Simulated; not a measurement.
**MgB2: response to strain**

Consider MgB$_{2}$ (space group P6/mmm, No. 191; relaxed with 0.1 eV smearing).

```
CELL_PARAMETERS angstrom
      3.06402     0.00000     0.00000
     -1.53201     2.65352     0.00000
      0.00000     0.00000     3.49767
ATOMIC_POSITIONS crystal
  Mg 0.00000 0.00000 0.00000
  B  0.66667 0.33333 0.50000
  B  0.33333 0.66667 0.50000
```

Cartesian axes are those of the cell as printed.

Strains are applied to the cell and any free atomic positions relax.

Computed with PBEsol/PAW, spin-orbit coupling left out.

Notes on the quantities. energy relative to the base: free energy F.

```csv
uniaxial strain ε_zz (%),energy relative to the base (meV/atom)
0,0.0
0.5,0.2
1,0.8
1.5,1.8
2,3.1
2.5,?
3,6.9
```

Problem. Fit ΔE = Aε² + Bε³ (ε in %) to the rows shown and predict the withheld row.

Solution. Least squares on the printed values gives A = 0.811 and B = -0.015 meV/atom (largest residual 0.0 meV/atom); this predicts 4.8 meV/atom, and the run gives 4.8 meV/atom, in agreement.

No phonon test of stability was made. The final runs are not spin-polarised.
